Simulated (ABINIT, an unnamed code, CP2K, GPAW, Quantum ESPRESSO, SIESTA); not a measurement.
**MoSi2 (P1, 3 atoms in the cell) computed with different codes at matched settings**

Self-consistent single point.

```
CELL_PARAMETERS angstrom
     -1.60500     1.60500     3.92500
      1.60500    -1.60500     3.92500
      1.60500     1.60500    -3.92500
ATOMIC_POSITIONS crystal
  Si 0.65498 0.67219 0.00563
  Si 0.34358 0.34846 0.02831
  Mo 0.00144 0.97936 0.96605
```

Shared settings, as the unnamed code writes them: kpoints.mp_grid.grid = 5 5 7; scf.occupations.method = fermi_dirac; scf.occupations.width = 0.1 eV. Potentials and cutoffs stand in the table.

```json
[
 {"code": "SIESTA", "model": "LDA PW92, numerical atomic orbitals DZP, PseudoDojo LDA standard norm-conserving potentials (rewritten from UPF to PSML)", "pressure (GPa)": "-3.80", "largest force (eV/Å)": "1.570", "cutoff": "grid 400 Ry"},
 {"code": "GPAW", "model": "LDA (Perdew-Wang 92), GPAW PAW datasets LDA (gpaw-data 1.0.1)", "pressure (GPa)": "-4.20", "largest force (eV/Å)": "1.573", "cutoff": "550 eV"},
 {"code": "unnamed code", "model": "LDA (PW92), default PAW files made with PBE", "pressure (GPa)": "-4.67", "largest force (eV/Å)": "1.566", "cutoff": "default"},
 {"code": "CP2K", "model": "LDA (Pade form), GPW, DZVP-MOLOPT-SR-GTH basis, GTH-PADE potentials (GTH_POTENTIALS)", "pressure (GPa)": "-4.63", "largest force (eV/Å)": "1.563", "cutoff": "grid 500 Ry"},
 {"code": "Quantum ESPRESSO", "model": "LDA (PZ), GBRV 1.5 ultrasoft (LDA) pseudopotentials", "pressure (GPa)": "-4.67", "largest force (eV/Å)": "1.573", "cutoff": "40 Ry"},
 {"code": "ABINIT", "model": "LDA (PW92), norm-conserving pseudopotentials (PseudoDojo nc-sr-04 LDA standard)", "pressure (GPa)": "-4.80", "largest force (eV/Å)": "1.567", "cutoff": "80 Ry"}
]
```

Size of the force on each atom (eV/Å): Sizes of forces hide their directions.

```json
[
 {"code": "SIESTA", "Si1": "0.906", "Si2": "0.756", "Mo3": "1.570"},
 {"code": "GPAW", "Si1": "0.889", "Si2": "0.774", "Mo3": "1.573"},
 {"code": "unnamed code", "Si1": "0.877", "Si2": "0.780", "Mo3": "1.566"},
 {"code": "CP2K", "Si1": "0.892", "Si2": "0.763", "Mo3": "1.563"},
 {"code": "Quantum ESPRESSO", "Si1": "0.884", "Si2": "0.779", "Mo3": "1.573"},
 {"code": "ABINIT", "Si1": "0.879", "Si2": "0.778", "Mo3": "1.567"}
]
```

On the unnamed code's run: spin polarisation is off.

The spread over the programs that give each value: pressure within 1.00 GPa; largest force within 0.010 eV/Å.

SIESTA and CP2K use small atom-centred bases, whose incompleteness enters pressures, forces and empty levels differently from a plane-wave cutoff. The unnamed code's pressure is given at a fixed set of plane waves, as the other plane-wave codes print theirs; with its correction for the finite basis it is -4.63 GPa. The same LDA comes in different parametrisations, which differ slightly.

The starting cell has typed, rounded lattice constants, without a prior relaxation at this level. Its atoms were displaced at random from the sites of space group no. 139.

Left out of this page: Elk and FLEUR (not drawn, or without a comparable value).

Keys are those of the unnamed code.
